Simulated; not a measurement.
```xyz
32
Lattice="5.8338 0.1876 -0.0580 -2.7487 4.7669 -0.0005 -0.0962 -0.0545 9.0072" Properties=species:S:1:pos:R:3 pbc="T T T"
B      0.2244     1.7172    -0.0749
B      0.3975     1.8176     4.5387
Al    -1.2530     4.0414     0.0143
Al    -1.4388     3.9346     4.2911
Al     3.0446     1.7266     0.0105
B      2.7661     1.5664     4.4966
Al     1.6453     4.1530     0.0103
B      1.3668     3.9931     4.4963
B      1.4363     0.9168     2.2523
B      1.4573     0.8304     6.6803
B      0.1386     3.1675     2.2520
B      0.0739     3.2296     6.6801
B      3.9475     0.6883     2.5296
Al     4.4056     0.9529     6.5517
B      2.6624     3.1232     2.4743
Al     2.9537     3.2916     6.6093
N      0.3523     1.7911     1.5381
N      0.1588     1.6802     6.0182
N     -1.1083     4.1250     1.8781
N     -1.2833     4.0244     6.1913
N      2.9676     1.7065     1.8886
N      2.7244     1.5537     6.0322
N      1.5890     4.0968     1.8884
N      1.3348     3.9636     6.0320
N      1.3763     0.9743     3.8514
N      1.3894     0.9208     8.2606
N      0.1581     3.0870     3.8512
N      0.1178     3.1258     8.2605
N      3.9614     0.6964     3.9543
N      4.5884     1.0584     8.4150
N      2.7479     3.1726     3.9581
N      3.0146     3.3269     8.4140
```

Method: PBE (plane waves to 420 eV, PAW). No spin–orbit coupling; PBE gaps are too small against experiment. Its k-point mesh 4×4×2, Fermi–Dirac width 0.01 eV.

Question: Give the composition and order of this alloy cell, and its volume, bond lengths and gap.

Answer: A 32-atom cell of (B,Al)N started in the wurtzite structure, site fractions B 0.625, Al 0.375, short-range order +0.02 in the first shell of the mixed sites (0 is random, a negative value favours unlike neighbours), space group Cm at the end.
* **volume per atom**: 7.97 Å³
* **B–N bonds**: 1.597 Å on average, from 1.425 to 1.761 (37)
* **Al–N bonds**: 1.859 Å on average, from 1.763 to 1.925 (24)
* **check of the structure type**: not passed: over a tenth of the atoms count other neighbours than the ideal type within 1.2 times their shortest bond (scaled by covalent radii), so no mixing enthalpy is given
* **PBE gap over the mesh and listed points off it**: 2.72 eV
